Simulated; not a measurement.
Starting structure for a constructed model of the (110) surface of bcc W, a cell of two sites (a+b, b-a) layer of Se, one a cell, on the site that continues the host's stacking (bottom of the slab: a bare face, its two planes held).

```
CELL_PARAMETERS angstrom
      1.83845     2.59996     0.00000
     -3.67690     2.59996     0.00000
      0.00000     0.00000    30.00000
ATOMIC_POSITIONS crystal
  W  0.50000 0.00000 0.27117
  W  0.00000 0.50000 0.27117
  W  0.00000 0.00000 0.34623
  W  0.50000 0.50000 0.34623
  W  0.50000 0.00000 0.42128
  W  0.00000 0.50000 0.42128
  W  0.00000 0.00000 0.49633
  W  0.50000 0.50000 0.49633
  W  0.50000 0.00000 0.57139
  W  0.00000 0.50000 0.57139
  W  0.00000 0.00000 0.64644
  W  0.50000 0.50000 0.64644
  Se 0.50000 0.00000 0.72883
```

Method: PBE (plane waves to 420 eV, PAW).

Set-up: 13 atoms, 13.7 Å thick at the start with caps and adatoms (thin: gaps and levels are the slab's own); mesh 12x8x1; 0.1 eV smearing; dipole correction on; 4 atoms held, the rest relaxed; symmetry of the start imposed; no spin, no spin-orbit, no U. Held atoms (counted from 1): 1, 2, 3, 4.

Question: Which atoms move most when this structure relaxes, how far, and what energy is gained?

Answer: the energy falls by 1.24 eV. It is one candidate, not shown to be the stable structure of the face. Moves over a fifth of the largest (Å, atoms counted from 1):

```tsv
atom	Δx	Δy	Δz
Se13	0.00	0.00	-0.60
```

Path of the relaxation:

| step | E − E_final (eV) | largest force component (eV/Å) |
|---|---|---|
| 1 | 1.242 | 2.974 |
| 2 | 0.540 | 2.662 |
| 3 | 0.121 | 0.895 |
| 4 | 0.092 | 1.036 |
| 5 | 0.005 | 0.138 |
| 6 | 0.001 | 0.113 |
| 7 | 0.000 | 0.029 |
| 8 | 0.000 | 0.007 |
